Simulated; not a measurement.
Start from ZnGeP2 in the chalcopyrite structure (space group I-42d, No. 122; a = 5.500 Å, c = 10.844 Å). Axes: x, y, z lie along a, b, c of the conventional cell.

Structures relaxed with PBE, PAW, 420 eV (no spin-orbit coupling).

Base:

Simulated powder pattern, Cu Kα1, λ = 1.54056 Å (kinematic, ideal powder, no thermal factors, no anomalous dispersion; the 14 strongest lines at most, above 2 %, up to 2θ = 90°):

| 2θ (°) | I/Imax (%) | hkl |
|---|---|---|
| 28.22 | 100 | (112) |
| 32.53 | 9.7 | (200) |
| 33.01 | 4.7 | (004) |
| 46.67 | 21 | (220) |
| 47.03 | 40 | (204) |
| 55.44 | 29 | (312) |
| 56.06 | 14 | (116) |
| 58.35 | 3.8 | (224) |
| 68.14 | 6.3 | (400) |
| 69.26 | 3.0 | (008) |
| 75.32 | 5.5 | (332) |
| 75.85 | 11 | (316) |
| 86.91 | 13 | (424) |
| 87.69 | 6.4 | (228) |

It is then changed as follows: uniaxial strain ε_yy = +5.93 %, all other strain components held at zero, atoms relaxed at fixed cell.

Where do the lines fall after the change?


Simulated powder pattern, Cu Kα1, λ = 1.54056 Å (kinematic, ideal powder, no thermal factors, no anomalous dispersion; the 14 strongest lines at most, above 2 %, up to 2θ = 90°):

```
2θ (°)  I/Imax (%)    hkl
------  ----------  -----
27.69          100  (112)
30.67          5.4  (020)
45.31           21  (220)
45.68           21  (024)
47.03           19  (204)
52.72           16  (132)
55.14           14  (312)
55.77           13  (116)
73.03          5.8  (332)
73.57          5.6  (136)
75.60          5.2  (316)
82.98          6.9  (244)
85.93          6.4  (424)
86.71          6.3  (228)
```

The indices refer to the base's conventional cell; one index is shown for lines that coincide. The space group is now I2_12_12_1 (No. 24).

No phonon test of stability was made.
